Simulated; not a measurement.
**hcp Ru (1 0 0) on Si0.5Ge0.5, ordered in pairs of (001) planes (0 0 1), 1 S added to 3 surface sites at each interface (film strained to the substrate, started from cuts of the bulks and a machine-learned relaxation; slabs Ge18Si12 and Ru32S2, which can lie off the formulas)**

A periodic stack without vacuum, hcp Ru (1 0 0) on Si0.5Ge0.5, ordered in pairs of (001) planes (0 0 1), 1 S added to 3 surface sites at each interface (film strained to the substrate, started from cuts of the bulks and a machine-learned relaxation; slabs Ge18Si12 and Ru32S2, which can lie off the formulas): substrate slab Ge18Si12, film Ru32S2, surface cells [[0, -1], [3, 1]] and [[2, 0], [1, 2]], film strained by -2.1 and +2.9 %, outermost planes Ge/Ge and Ru/Ru as cut, which need not be the usual terminations and can put a slab off its formula.

The start was prepared with a machine-learned potential, and the result is one local minimum, with the in-plane cell held and forces under 0.04 eV/Å; the film can end far from its bulk form.

Level of theory: PBE (plane waves to 420 eV, PAW). Spin–orbit coupling is left out; the runs are not spin-polarised; PBE gaps are too small against experiment. Its k-point mesh 5×3×1, Fermi–Dirac width 0.05 eV.

The interface area comes out as 47.1 Å². The period is 23.54 Å and the heights between the nearest atoms of the two slabs at the two interfaces comes out as 0.22 and 0.23 Å. The Ge–Ru contacts across the interfaces within 1.22 times the sum of covalent radii is 42, mean 2.65 Å.

```
CELL_PARAMETERS angstrom
      5.60098    -0.00004     0.03242
      2.81209     8.40159     0.01818
      2.68752     2.11253    23.55918
ATOMIC_POSITIONS crystal
  Ge 0.13706 0.97146 0.97185
  Ge 0.41392 0.46603 0.95602
  Ge 0.92288 0.45675 0.96132
  Ge 0.66080 0.16138 0.04538
  Ge 0.20022 0.36594 0.05645
  Ge 0.41128 0.76344 0.04200
  Ge 0.02294 0.88717 0.22139
  Ge 0.35389 0.22482 0.21803
  Ge 0.68637 0.56444 0.22287
  Ge 0.66410 0.04974 0.28133
  Ge 0.99988 0.37157 0.28277
  Ge 0.32798 0.70776 0.28606
  Ge 0.05204 0.76702 0.44782
  Ge 0.25239 0.15874 0.46197
  Ge 0.50536 0.55750 0.45904
  Ge 0.70589 0.81337 0.54214
  Ge 0.92776 0.33216 0.53224
  Ge 0.19346 0.81792 0.54854
  Si 0.56306 0.92494 0.09847
  Si 0.88983 0.25084 0.10910
  Si 0.22824 0.58621 0.10559
  Si 0.21340 0.06395 0.16058
  Si 0.54368 0.41554 0.16352
  Si 0.86844 0.74434 0.15939
  Si 0.47640 0.87106 0.34061
  Si 0.79856 0.19764 0.34482
  Si 0.14398 0.51812 0.34351
  Si 0.11777 0.01237 0.39878
  Si 0.44746 0.34836 0.40560
  Si 0.78185 0.67916 0.39491
  Ru 0.66714 0.29591 0.63663
  Ru 0.15939 0.28860 0.63753
  Ru 0.91068 0.79038 0.63816
  Ru 0.41747 0.79136 0.64089
  Ru 0.56214 0.57130 0.56391
  Ru 0.08227 0.54767 0.56600
  Ru 0.80781 0.06544 0.56885
  Ru 0.31907 0.05272 0.56406
  Ru 0.37862 0.26810 0.73450
  Ru 0.87523 0.26701 0.73619
  Ru 0.63113 0.76568 0.73586
  Ru 0.12544 0.76732 0.73487
  Ru 0.27784 0.53497 0.66614
  Ru 0.78499 0.53220 0.66750
  Ru 0.53484 0.03425 0.66842
  Ru 0.01816 0.03507 0.66738
  Ru 0.09771 0.23948 0.83633
  Ru 0.58483 0.24149 0.83747
  Ru 0.33124 0.74247 0.83670
  Ru 0.84602 0.74209 0.83603
  Ru 0.99434 0.50762 0.76860
  Ru 0.48791 0.50896 0.76873
  Ru 0.24042 0.00837 0.76776
  Ru 0.73755 0.00944 0.76950
  Ru 0.79247 0.22546 0.94023
  Ru 0.31410 0.20504 0.93745
  Ru 0.04549 0.72437 0.93553
  Ru 0.55534 0.70732 0.94000
  Ru 0.70832 0.48484 0.86299
  Ru 0.19972 0.48336 0.86591
  Ru 0.95482 0.98769 0.86707
  Ru 0.44755 0.98051 0.86668
  S  0.44119 0.28910 0.55782
  S  0.67014 0.94440 0.94609
```
